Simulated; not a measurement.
Consider CaF2 in the fluorite structure (space group Fm-3m, No. 225; a = 5.511 Å). Axes: x, y, z lie along the cube axes.

(Cell as relaxed with PBE.)

Levels (PAW): PBE (420 eV, no SOC); r2SCAN (500 eV, without spin-orbit coupling).

Each level relaxes its own structure.

| base | PBE | r2SCAN |
|---|---|---|
| volume per atom | 13.95 Å³ | 13.41 Å³ |
| lattice parameter a | 551.1 pm | 543.9 pm |
| band gap | 7.14 eV | 8.03 eV |

The change: biaxial strain −4.89 %, plane normal [001], relaxed out of plane (Cartesian); in-plane vectors clamped, the third vector and the atoms free.

```json
[
 {"quantity": "electron mass", "PBE": "0.58 mₑ (at Γ)", "r2SCAN": "(withheld)"},
 {"quantity": "volume per atom", "PBE": "12.98 Å³", "r2SCAN": "(withheld)"},
 {"quantity": "pressure (mean of the normal stresses, compression positive)", "PBE": "6.57 GPa", "r2SCAN": "(withheld)"}
]
```

Question: Predict the r2SCAN column.

Answer: 
- electron mass, r2SCAN: 0.60 mₑ (at Γ)
- volume per atom, r2SCAN: 12.51 Å³
- pressure (mean of the normal stresses, compression positive), r2SCAN: 7.26 GPa

PBE's volume per atom lies 0.47 Å³ above r2SCAN's (3.7 %); PBE's pressure lies 0.69 GPa below r2SCAN's. Neither level is exact; r2SCAN is the comparison here, not a measurement.

Masses are band curvatures over ±0.01 Å⁻¹ around the edge. Semilocal Kohn–Sham gaps tend to fall short of experiment. Stability against distortions was not tested.
